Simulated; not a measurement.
Antifluorite Li₂S

The numbers are results of B3LYP (VWN-RPA form) (PAW), not measurements.

Numerical settings: plane-wave cutoff 460 eV, 8×8×8 k mesh, Fermi–Dirac smearing 0.01 eV, scalar-relativistic PAW data made under PBE.

Cell: measured lattice: a = b = c = 5.710 Å, α = β = γ = 90.00°.

* **band gap**: 4.94 eV (on the SCF k mesh) (indirect)
* **smallest direct gap on the k points sampled**: 5.85 eV

Note: cell and atoms aren't relaxed at this level.

The computed numbers hold no vibrational or temperature effects.
